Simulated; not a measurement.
A structure of Mg-slab on MoSe2 (a run towards one local minimum of the spacing) (MoSe2 trigonal-prismatic (1H); facing atoms over hollows or bridges; layers strained to one cell) off equilibrium:

```xyz
7
Lattice="3.2823 0.0000 0.0000 -1.6411 2.8425 0.0000 0.0000 0.0000 31.9200" Properties=species:S:1:pos:R:3 pbc="T T T"
Se     1.6411     0.9475     9.0000
Mo     0.0000     1.8950    10.6700
Se     1.6411     0.9475    12.3400
Mg     0.0000     0.0000    15.2400
Mg     1.6411     0.9475    17.8000
Mg     0.0000     0.0000    20.3600
Mg     1.6411     0.9475    22.9200
```

Computed with PBE+D3(BJ) (plane waves to 420 eV, PAW). Spin–orbit coupling is left out; the runs are not spin-polarised. Its k-point mesh 15×15×1, Fermi–Dirac width 0.05 eV. A dipole correction is on.

Problem. What forces act on the atoms (eV/Å, in the order given)?

Solution. 
| atom | Fx | Fy | Fz |
|---|---|---|---|
| Se1 | 0.000 | 0.000 | -0.082 |
| Mo2 | 0.000 | 0.000 | -0.253 |
| Se3 | 0.000 | 0.000 | 0.483 |
| Mg4 | 0.000 | 0.000 | -0.063 |
| Mg5 | 0.000 | 0.000 | 0.031 |
| Mg6 | 0.000 | 0.000 | -0.079 |
| Mg7 | 0.000 | 0.000 | -0.038 |
